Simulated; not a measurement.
Start of a relaxation of tetragonal HfO2 with Sr and one O vacancy, 48 sites, prepared with a machine-learned potential:

```
CELL_PARAMETERS angstrom
      7.20873     7.20873     0.00000
     -7.20873     7.20873     0.00000
      0.00000     0.00000     5.26406
ATOMIC_POSITIONS crystal
  Sr 0.22637 0.47637 0.47558
  Hf 0.47364 0.72364 0.46520
  Hf 0.24901 0.99773 0.52329
  Hf 0.50109 0.23035 0.47747
  Hf 0.74773 0.49901 0.52329
  Hf 0.98035 0.75109 0.47747
  Hf 0.73380 0.98380 0.50881
  Hf 0.98436 0.23436 0.47815
  Hf 0.99056 0.51631 0.98473
  Hf 0.24593 0.73745 0.96025
  Hf 0.98770 0.99677 0.02590
  Hf 0.26631 0.24057 0.98473
  Hf 0.48745 0.49593 0.96025
  Hf 0.72853 0.73452 0.01491
  Hf 0.48452 0.97854 0.01491
  Hf 0.74678 0.23770 0.02590
  O  0.36793 0.61793 0.21214
  O  0.08948 0.91524 0.35988
  O  0.36290 0.11394 0.27719
  O  0.66524 0.33948 0.35988
  O  0.86394 0.61290 0.27719
  O  0.60760 0.85760 0.31722
  O  0.85898 0.10898 0.29812
  O  0.16385 0.41385 0.99140
  O  0.36502 0.61502 0.74019
  O  0.14956 0.92067 0.85587
  O  0.38918 0.10628 0.77864
  O  0.67067 0.39956 0.85587
  O  0.85628 0.63917 0.77864
  O  0.63387 0.88387 0.82422
  O  0.89962 0.14962 0.80068
  O  0.10203 0.66042 0.19493
  O  0.35243 0.86615 0.21711
  O  0.10591 0.15560 0.16740
  O  0.41042 0.35203 0.19493
  O  0.61615 0.60243 0.21711
  O  0.85724 0.86189 0.19737
  O  0.61189 0.10724 0.19737
  O  0.90560 0.35591 0.16740
  O  0.10709 0.65541 0.71021
  O  0.37722 0.86085 0.70337
  O  0.16323 0.18848 0.64161
  O  0.40541 0.35709 0.71021
  O  0.61085 0.62722 0.70337
  O  0.88605 0.89675 0.70063
  O  0.64675 0.13606 0.70063
  O  0.93848 0.41323 0.64161
```

These are PBE (plane waves to 420 eV, PAW) values and carry that method's errors. No spin–orbit coupling. Its k-point mesh 2×2×4, Fermi–Dirac width 0.01 eV.

Held fixed: nothing of the cell; free forces relaxed under 0.03 eV/Å.

### Question
What does it relax into, and how much energy is released?

### Answer
The energy falls by 0.129 eV, and the end has space group Cm, which the start had and the run cannot lower.

```
CELL_PARAMETERS angstrom
      7.16794     7.30587     0.04514
     -7.16794     7.30587     0.04514
      0.00000     0.03296     5.26965
ATOMIC_POSITIONS crystal
  Sr 0.22913 0.47913 0.47692
  Hf 0.47320 0.72320 0.46524
  Hf 0.24756 0.99711 0.51495
  Hf 0.50002 0.23020 0.47938
  Hf 0.74711 0.49756 0.51495
  Hf 0.98020 0.75002 0.47938
  Hf 0.73237 0.98237 0.50721
  Hf 0.98522 0.23522 0.47796
  Hf 0.99043 0.51612 0.98518
  Hf 0.24543 0.73896 0.96180
  Hf 0.98718 0.99736 0.02608
  Hf 0.26612 0.24043 0.98518
  Hf 0.48896 0.49543 0.96180
  Hf 0.73035 0.73587 0.01582
  Hf 0.48587 0.98035 0.01582
  Hf 0.74736 0.23718 0.02608
  O  0.36899 0.61899 0.21185
  O  0.08973 0.91146 0.35594
  O  0.36594 0.11367 0.27679
  O  0.66146 0.33973 0.35594
  O  0.86367 0.61594 0.27679
  O  0.60628 0.85628 0.31714
  O  0.86004 0.11004 0.30381
  O  0.16233 0.41233 0.00001
  O  0.36475 0.61475 0.74056
  O  0.14854 0.92218 0.85039
  O  0.38804 0.10554 0.77530
  O  0.67218 0.39854 0.85039
  O  0.85554 0.63804 0.77530
  O  0.63238 0.88238 0.82241
  O  0.90153 0.15153 0.80555
  O  0.10170 0.65796 0.19630
  O  0.35110 0.86740 0.21453
  O  0.10792 0.15300 0.16920
  O  0.40796 0.35170 0.19630
  O  0.61740 0.60110 0.21453
  O  0.85416 0.86478 0.20153
  O  0.61478 0.10416 0.20153
  O  0.90300 0.35792 0.16920
  O  0.10796 0.65596 0.71383
  O  0.37608 0.86020 0.70115
  O  0.16400 0.19341 0.63929
  O  0.40596 0.35796 0.71383
  O  0.61020 0.62608 0.70115
  O  0.88541 0.89604 0.70486
  O  0.64604 0.13541 0.70486
  O  0.94341 0.41400 0.63929
```
